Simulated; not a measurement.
## CdSe: thickness series

The parent structure is CdSe in the zinc blende structure (space group F-43m, No. 216).

```
CdSe
1.0
    0.00000     3.09814     3.09814
    3.09814     0.00000     3.09814
    3.09814     3.09814     0.00000
Se Cd
1 1
Direct
  0.75000   0.75000   0.75000
  0.00000   0.00000   0.00000
```

Cartesian axes are those of the cell as printed.

Free-standing slabs (2 atom(s) a layer) normal to [110] with 15 Å of vacuum; in-plane cell held at bulk, atoms relaxed. A single layer is a row of separate flat zigzag Cd–Se chains, not a bonded sheet.

Calculations: Kohn–Sham DFT with the PBE functional, run with PAW and 420 eV plane waves, no SOC.

Computed cases, in order: 1 layer; 2 layers; 3 layers; 4 layers; 5 layers; 6 layers; 7 layers.

Task: Between which two neighbouring cases does the gap turn between direct and indirect?

Result: Between 1 layer (1.63 eV, indirect, U → Γ) and 2 layers (1.88 eV, direct at Γ). The whole series: 1 layer: 1.63 eV, indirect, U → Γ; 2 layers: 1.88 eV, direct at Γ; 3 layers: 1.46 eV, direct at Γ; 4 layers: 1.35 eV, direct at Γ; 5 layers: 1.21 eV, direct at Γ; 6 layers: 1.12 eV, direct at Γ; 7 layers: 1.04 eV, direct at Γ.

Whether these cells are dynamically stable was not tested. Labels are those of the standard path for the cell's own space group.
